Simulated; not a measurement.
For Nb2O5 (C2/m, No. 12, 7 atoms in the cell; start mp-1595), LDA (PAW) gives:

bulk modulus: 184 GPa
cohesive energy: 8.11 eV/atom
band gap: 2.07 eV

Task: What does r²SCAN (plane waves, PAW) give for the same quantities?

Result: 
- bulk modulus: 153 GPa (decreases by 17 %)
- cohesive energy: 6.75 eV/atom (falls by 1.36 eV/atom)
- band gap: 2.75 eV (increases by 0.68 eV)

Changes are worked out from the printed values.

Unless a cell is named, each level is at its own relaxed cell (LDA 13.56, r²SCAN 14.03 Å³/atom).

Levels without +SOC have no spin–orbit coupling; where heavier elements are present it shifts gaps, mostly down, and can invert bands. Density-functional gaps are differences of (generalised) Kohn–Sham levels.

Caveats: the bulk modulus is −V dP/dV from two relaxed cells at ±2 % in volume (LDA, r²SCAN); the relaxation could not lower the start's symmetry, so the cell can be a saddle point above a distorted one (LDA, r²SCAN). The program's density-functional and Hartree–Fock values are scalar-relativistic unless marked +SOC, with PAW data made under PBE.

A start named mp-… is a Materials Project structure, which need not be a measured phase.
